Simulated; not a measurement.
C, response to strain

The reference is C in the diamond structure (space group Fd-3m, No. 227).

```
CELL_PARAMETERS angstrom
      0.00000     1.78014     1.78014
      1.78014     0.00000     1.78014
      1.78014     1.78014     0.00000
ATOMIC_POSITIONS crystal
  C  0.50000 0.50000 0.50000
  C  0.75000 0.75000 0.75000
```

Cartesian axes are those of the cell as printed.

Strains are applied to the cell and any free atomic positions relax; under stress the whole cell relaxes.

The values are results of r2SCAN, spin-orbit coupling left out, not measurements.

Notes on the quantities. energy relative to the base: free energy F.

```csv
variant,gap character,energy relative to the base,band gap,electron mass
base,–,0 meV/atom,4.36 eV,"1.8 mₑ along k, 0.28 mₑ across (off the special points)"
uniaxial strain ε_xx = +1.50 %,"indirect, Γ → Γ–X (75 % along)",[?],4.13 eV,"1.4 mₑ along k, 0.27 mₑ across (off the special points)"
uniaxial strain ε_yy = −5.82 %,"indirect, Γ → k = (3/8, 0, 3/8) in the run's primitive reciprocal basis",[?],2.85 eV,"1.4 mₑ along k, 0.27 mₑ across (off the special points)"
"uniaxial stress, 5 GPa compression along x","indirect, Γ → Γ–M (71 % along)",+0.4 meV/atom,[?],"1.6 mₑ along k, 0.27 mₑ across (off the special points)"
tensor shear ε_xy = +0.96 %,"indirect, Γ → Γ–X (75 % along)",+3.8 meV/atom,4.30 eV,–
"uniaxial stress, 8 GPa tension along z","indirect, Γ → Γ–X (75 % along)",+1.0 meV/atom,4.24 eV,"1.5 mₑ along k, 0.28 mₑ across (off the special points)"
```

Problem. Some entries are withheld; estimate them.

Solution. 
- uniaxial strain ε_xx = +1.50 %, energy relative to the base: +4.3 meV/atom
- uniaxial strain ε_yy = −5.82 %, energy relative to the base: +70 meV/atom
- uniaxial stress, 5 GPa compression along x, band gap: 4.23 eV

Masses are band curvatures over ±0.01 Å⁻¹ around the edge. The edge is taken at the lowest sampled k-point, and the sampling differs between cells, so small differences in its position and in the mass along k need not be effects of strain. Along k means along the line from Γ to the band edge. Stability under load was not tested beyond the relaxation. Labels are those of the standard path for the cell's own space group.
